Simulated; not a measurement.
Effect of biaxial strain −1.00 %, plane normal [001], relaxed out of plane on C

Start from C in the diamond structure (space group Fd-3m, No. 227; a = 3.532 Å). Axes: x, y, z lie along the cube axes.

One thing is altered: compressive biaxial strain of 1.00 % in the plane normal to [001], as in epitaxy on a mismatched substrate; the out-of-plane cell vector and the atoms relax.

All numbers come from LDA, PAW, 420 eV (without spin-orbit coupling). Γ-centred 16×16×16 mesh, Fermi–Dirac width 0.05 eV.

```tsv
quantity	base	changed	shift
volume per atom	5.51 Å³	5.41 Å³	-0.095 Å³
shortest interatomic distance	1.529 Å	1.521 Å	-0.0088 Å
energy relative to the base (free energy F)	0 meV/atom	+4.3 meV/atom	+4.3 meV/atom
pressure (mean of the normal stresses, compression positive)	0.00 GPa	8.39 GPa	+8.39 GPa
band gap	4.17 eV	4.05 eV	-0.126 eV
gap character	–	indirect, Γ → Γ–X (75 % along)	–
smallest direct gap	5.62 eV	5.55 eV	-0.07 eV
electron mass	1.8 mₑ along k, 0.29 mₑ across (off the special points)	1.6 mₑ along k, 0.29 mₑ across (off the special points)	–
valence-band top at Γ (three highest levels, from the VBM)	0.00, 0.00, 0.00 eV	0.00, 0.00, -0.20 eV	–
valley order (the lowest conduction-band minima on the path, energy above the VBM, named in the base's zone)	a point along ⟨100⟩, about 1.3 Å⁻¹ from Γ 4.17 eV	a point along [100], about 1.3 Å⁻¹ from Γ 4.05 eV; a point along [001], about 1.3 Å⁻¹ from Γ 4.36 eV	–
out-of-plane strain	–	+0.27 %	–
ratio −ε⊥/ε∥	–	0.27	–
```

Effective masses come from finite differences of ±0.01 Å⁻¹. Along k means along the line from Γ to the band edge. No phonon test of stability was made. Labels are those of the standard path for the cell's own space group.
